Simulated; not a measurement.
Take TaN in the rock salt structure (space group Fm-3m, No. 225; a = 4.3959 Å) as the base.

The other end (x = 1) is VN in the rock salt structure (space group Fm-3m, No. 225; ferromagnetic): 8.65 Å³/atom, gap zero.

Level of theory: plane-wave PAW DFT at the r2SCAN level (unnamed code 500 eV), scalar-relativistic without spin-orbit coupling, earlier PAW set.

V replaces a fraction x of Ta; each row is one arrangement (x, atoms in the cell, starting space group or random), fully relaxed.

One change was made to it. Results:

```json
[
 {"quantity": "magnetic state", "base": "not spin-polarised", "after": "ferromagnetic"},
 {"quantity": "deviation of the volume from the linear (Vegard-type) interpolation", "base": "–", "after": "+2.3 %"},
 {"quantity": "largest site moment", "base": "0.00 μB", "after": "1.67 μB"}
]
```

### Question
Name the change that was made.
A) x(V) = 0.25, 8 atoms, P4/mmm
B) x(V) = 0.25, 8 atoms, C2/m
C) x(V) = 0.333, 6 atoms, I4/mmm

### Answer
A, x(V) = 0.25, 8 atoms, P4/mmm. For comparison, the deviation of the volume from the linear in the other runs: x(V) = 0.333, 6 atoms, I4/mmm gives +3.2 %; x(V) = 0.25, 8 atoms, C2/m gives +2.7 %.

The magnetic state is the one reached from the starting moments; the real material's order can differ, and small cells can't hold many antiferromagnetic ones. These are small ordered cells, not random alloys; other orderings at the same x differ. Stability against distortions was not tested. Seeded moments were not kept for Ta → V. Spin-polarised in the final run: Ta3VN4, VN and Ta2VN3; the other runs are not. This is not the structure that TaN has at room temperature and ambient pressure.
